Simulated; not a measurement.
Data:

```
CELL_PARAMETERS angstrom
      3.07142     0.00000     0.00000
     -1.53571     2.65993     0.00000
      0.00000     0.00000    11.28269
ATOMIC_POSITIONS crystal
  V  0.66667 0.33333 0.59131
  V  0.33333 0.66667 0.40869
  V  0.33333 0.66667 0.09131
  V  0.66667 0.33333 0.90869
  As 0.66667 0.33333 0.25000
  As 0.33333 0.66667 0.75000
  C  0.00000 0.00000 0.50000
  C  0.00000 0.00000 0.00000
```

All values below come from PBEsol, DFPT electron-phonon coupling, linearised Boltzmann equation (plane waves, PAW, scalar-relativistic). How the cell was made: relaxed with this functional, without spin-orbit coupling.

### Question
Estimate the phonon-limited resistivity at 300 K, by direction if it differs.

### Answer
33 (x), 33 (y), 22 (z) μΩ·cm.

### Question
And the electrons' mean free path at that temperature?

### Answer
4.3 nm, weighted by the current that each state carries. Wires not much wider than this gain resistivity from their walls.

A metal at this level (no band gap). Only scattering by harmonic phonons is included (no impurities, grain boundaries, electron-electron scattering or thermal expansion). Spin-orbit coupling is left out. Halving the electron mesh (32x32x8) moves the resistivity by up to 2 % at 300 K, the mean free path by up to 4 %. Smearing 0.20 eV; phonons on a 5x5x2 q mesh, which this run doesn't test.

Computed structure with no diffraction record at hand here (it may be known, metastable or hypothetical): V2CAs (P6_3/mmc). Treated as nonmagnetic (a ferromagnetic start lost its moment, other orders weren't tried): V2CAs (P6_3/mmc).
